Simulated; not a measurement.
**Harmonic thermodynamics of ZnS (zinc blende, F-43m)**

Per mole of formula units at the relaxed static volume; finite displacements on a 6×6×6 mesh, DFT at the r2SCAN level, k mesh 6×6×6; sums on an interpolated 12×12×12 mesh. Another polymorph of this substance is known too; which is more stable was not tested here. Dynamical quadrupoles are not included, which affects long acoustic waves in this non-centrosymmetric crystal. Zero-point energy 7.69 kJ/mol.

| T (K) | F_vib (kJ/mol) | S (J/mol/K) | C_V (J/mol/K) |
|---|---|---|---|
| 100 | 7.01 | 18.2 | 25.4 |
| 150 | 5.79 | 30.4 | 34.7 |
| 200 | 4.00 | 41.2 | 40.0 |
| 250 | 1.70 | 50.5 | 43.1 |
| 300 | -1.03 | 58.5 | 45.0 |
| 400 | -7.58 | 71.8 | 47.0 |
| 600 | [?] | [?] | [?] |
| 800 | -43.71 | 105.3 | 49.1 |
| 1000 | -65.90 | 116.3 | 49.4 |

Problem. Some entries are withheld; supply them.

Solution. 
- 600, F_vib (kJ/mol): -24.00
- 600, S (J/mol/K): 91.2
- 600, C_V (J/mol/K): 48.6

Whether this phase is the stable one at each condition was not tested.
